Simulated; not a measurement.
# H interstitial in orthorhombic SnSe

These are PBE-D3(BJ), PAW (plane waves to 420 eV) values and carry that method's errors. Cell: 72 sites, 1×3×3 repeats of a cell of 8 atoms; final energies on a 2×2×2 shifted mesh. Site at the start: void with 4Se3Sn nearest. Charged cells carry a point-charge image correction with potential alignment at far atoms. Dielectric constants: PBE linear response of the host. Host gap at this level: 0.42 eV. These values are not converged in cell size to better than tenths of an eV. Levels are measured in PBE's own, too narrow, gap. Spin–orbit coupling is left out, which matters for these heavy elements. Each state is the lowest found from its start.

The name describes the start; the neighbours show where the atoms ended.

Charges with a result: +1, 0, −1. Others weren't obtained, and one of them could lie lower, also by skipping a charge.

| charge | moment (μB) | point group | largest move off a lattice site (Å) | neighbours of the last H atom of the defect at the end (Å) | image correction with alignment (eV) |
|---|---|---|---|---|---|
| +1 | not spin-polarised | Cs | 0.71 | Se 1.51, Sn 2.31, Se 2.92, Se 2.92, Sn 3.15, Sn 3.15 | 0.04 |
| 0† | 1.0 | – | 0.50 | Se 1.61, Sn 2.02, Se 3.15, Se 3.15 | 0.00 |
| −1† | not spin-polarised | – | 0.51 | Sn 1.77, Se 1.99, Se 3.02, Se 3.03 | 0.03 |

† Not settled in this cell, so no level is given: charge 0: level within 0.1 eV of a band edge or past it; charge −1: level within 0.1 eV of a band edge or past it.

Point groups are those of the whole cell at tolerances of 0.03 and 0.1 Å ("near" where only the looser one holds); none is given for unsettled states.

No other site or start that was run ended lower by more than 0.1 eV.

Flagged in the runs: a host whose relaxation on this sampling wasn't shown to rest, a strain field that reaches the edge of the cell.
